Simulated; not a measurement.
Gd with two functionals, uniaxial strain ε_xx = −4.58 %

The reference is Gd in the hcp (Mg type) structure (space group P6_3/mmc, No. 194; a = 3.655 Å, c = 5.848 Å; ferromagnetic; relaxed with 0.1 eV smearing). Axes: x lies along a and z along c of the hexagonal cell.

(Cell as relaxed with PBE.)

Levels (PAW, earlier PAW set): PBE (420 eV, scalar-relativistic without spin-orbit coupling); PBEsol (420 eV, without spin-orbit coupling).

Each level relaxes its own structure.

```csv
base,PBE,PBEsol
volume per atom,33.84 Å³,31.44 Å³
lattice parameter a,3.655 Å,3.569 Å
band gap,zero,zero
largest site moment,7.32 μB,7.28 μB
```

One thing is altered: uniaxial strain ε_xx = −4.58 %, all other strain components held at zero, atoms relaxed at fixed cell.

| quantity | PBE | PBEsol |
|---|---|---|
| energy relative to the base (free energy F) | +15 meV/atom | ___ |
| shortest interatomic distance | 3.488 Å | ___ |
| largest site moment | 7.29 μB | ___ |
| stress (xx, yy, zz, yz, xz, xy; compression positive) | (3.2, 0.9, 0.6, 0.0, 0.0, 0.0) GPa | ___ |
| band gap | zero | ___ |

**Question.** What does PBEsol give?

**Answer.** 
- energy relative to the base (free energy F), PBEsol: +14 meV/atom
- shortest interatomic distance, PBEsol: 3.405 Å
- largest site moment, PBEsol: 7.25 μB
- stress (xx, yy, zz, yz, xz, xy; compression positive), PBEsol: (3.3, 1.0, 0.8, 0.0, 0.0, 0.0) GPa
- band gap, PBEsol: zero

PBE's energy relative to the base lies 0.7 meV/atom above PBEsol's; PBE's shortest interatomic distance lies 0.083 Å above PBEsol's (2.4 %); the two agree on the band gap. Neither level is exact; PBEsol is the comparison here, not a measurement.

The magnetic state is the one reached from the starting moments; the real material's order can differ, and small cells can't hold many antiferromagnetic ones. The state of the 4f shell was not checked for lower solutions. No phonon test of stability was made.
